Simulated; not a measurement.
## InSb under a change: biaxial strain +2.08 %, plane normal [111], relaxed out of plane

The parent structure is InSb in the zinc blende structure (space group F-43m, No. 216; a = 6.450 Å). Axes: x, y, z lie along the cube axes.

It is then changed as follows: biaxial strain +2.08 %, plane normal [111], relaxed out of plane (Cartesian); in-plane vectors clamped, the third vector and the atoms free.

All numbers come from LDA (PAW; 420 eV plane waves; no spin-orbit coupling). k-mesh 13×13×13 (Γ-centred); smearing 0.05 eV (Fermi–Dirac).

```csv
quantity,base,changed,shift
volume per atom,33.54 Å³,34.49 Å³,+0.957 Å³
space group,F-43m (No. 216),R3m (No. 160),–
shortest interatomic distance,2.793 Å,2.798 Å,+0.0057 Å
energy relative to the base (free energy F),0 meV/atom,+8.3 meV/atom,+8.3 meV/atom
band gap,zero,zero,–
"valley order (the lowest conduction-band minima on the path, energy above the VBM, named in the base's zone)",–,"L along [111] 0.02 eV; Γ 0.05 eV; L along [1-1-1] 0.37 eV; a point along [001], about 0.8 Å⁻¹ from Γ 1.01 eV",–
out-of-plane strain (rough),–,-1.30 %,–
mean in-plane stress (compression positive) (rough),–,-1.8 GPa,–
```

Cost of the whole job for the changed cell (relaxation, final SCF and bands): roughly 2.5 core-minutes.

Without a gap, meshes like the base's 13×13×13 leave anisotropic stresses uncertain by several tenths of a GPa, and small strain energies with them. With Sb present, leaving out spin-orbit coupling can change the band edges. Whether these cells are dynamically stable was not tested. The final runs are not spin-polarised. Gaps under 0.05 eV, about the width of the smearing, are given as zero. The zero or small gap of InSb can change with the level of theory.
